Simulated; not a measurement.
Formation energy of the localised charge states of S vacancy in MgS (Fm-3m) (start: the S site; 64-site cell, 2×2×2 shifted sampling) against the Fermi level, Mg-rich (Δμ(S) = -2.90 eV; only phases computed here count, gases as isolated molecules at 0 K). Computed with PBE, PAW (plane waves to 420 eV).

Charges with a result: +2, +1, 0, −1. Others weren't obtained, and one of them could lie lower, also by skipping a charge.

Set-up: 64-site cell; 2×2×2 shifted k-points; host gap 2.76 eV; charged states image-corrected; energies good to tenths of an eV.

Left out: charge −1 (carrier in host band states).

```csv
E_F − E_VBM (eV),q = +2,q = +1,q = 0
0.00,-2.07,-0.60,1.28
0.34,-1.39,-0.25,1.28
0.69,-0.70,0.09,1.28
1.03,-0.01,0.44,1.28
1.38,0.68,0.78,1.28
1.72,1.37,1.13,1.28
2.07,2.06,1.47,1.28
2.41,2.75,1.81,1.28
2.76,3.44,2.16,1.28
```

Crossings of the lowest lines: (+2/+1) at 1.48 eV; (+1/0) at 1.88 eV.
